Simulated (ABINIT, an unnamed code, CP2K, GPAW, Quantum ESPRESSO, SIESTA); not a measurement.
## Al₃Sc (Pm-3m, 4 atoms in the cell) computed with different codes at matched settings

Self-consistent single point.

```yaml
crystal:
  lattice:
    - [4.02579, 0.00000, 0.00000]
    - [0.00000, 4.02579, 0.00000]
    - [0.00000, 0.00000, 4.02579]
  atoms:
    - { symbol: Sc, position: [0.00000, 0.00000, 0.00000] }
    - { symbol: Al, position: [0.00000, 0.50000, 0.50000] }
    - { symbol: Al, position: [0.50000, 0.00000, 0.50000] }
    - { symbol: Al, position: [0.50000, 0.50000, 0.00000] }
```

All programs got the same cell, k-point mesh and kind of occupations (in the unnamed code's words: kpoints.mp_grid.grid = 7 7 7; scf.occupations.method = fermi_dirac; scf.occupations.width = 0.01 Ry); potentials, basis and cutoffs are each program's usual ones.

| code | model | pressure (GPa) | k-points | cutoff |
|---|---|---|---|---|
| ABINIT | PBE, norm-conserving pseudopotentials (PseudoDojo nc-sr-05 PBE standard) | 5.61 | 20 | 39 Ha |
| CP2K | PBE, GPW, DZVP-MOLOPT-SR-GTH basis, GTH-PBE potentials (GTH_POTENTIALS) | 5.47 | 172 | grid 600 Ry |
| GPAW | PBE, GPAW PAW datasets PBE (gpaw-data 1.0.1) | 5.89 | 20 | 800 eV |
| unnamed code | PBE, default PAW files | 5.77 | 20 | default |
| Quantum ESPRESSO | PBE, PSlibrary PAW (PBE) pseudopotentials | 5.49 | 20 | 55 Ry |
| SIESTA | GGA PBE, numerical atomic orbitals DZP, PseudoDojo PBE standard norm-conserving potentials (rewritten from UPF to PSML) | 4.92 | 172 | grid 300 Ry |

The spread over the programs that give each value: pressure within 0.97 GPa.

The starting cell has typed, rounded lattice constants, without a prior relaxation at this level. Its lattice was rescaled by a random factor within 2.5 % of one. On the unnamed code's run: In the base run, with a pressure of about 6 GPa the cell is away from its equilibrium volume at this level.

Task: Why do the programs differ, and what cannot be compared?

Result: Differences of this kind can come from the potentials, where these differ, and from what each basis and cutoff leave unconverged. The zero of total energies and Fermi levels follows the potentials and each program's conventions, so they are not compared here. CP2K and SIESTA use small atom-centred bases, whose incompleteness enters pressures, forces and empty levels differently from a plane-wave cutoff. The unnamed code's pressure is given at a fixed set of plane waves, as the other plane-wave codes print theirs; with its correction for the finite basis it is 5.83 GPa. The unnamed code's smearing width of 0.01 Ry equals the 0.136 eV of the others to rounding, so smearing doesn't explain the spread. The programs reduce the same mesh by symmetry to different extents, which changes the work and not the result.

Left out of this page: Elk and FLEUR (not drawn, or without a comparable value).

The unnamed code is a first-principles code.

Keys are those of the unnamed code.
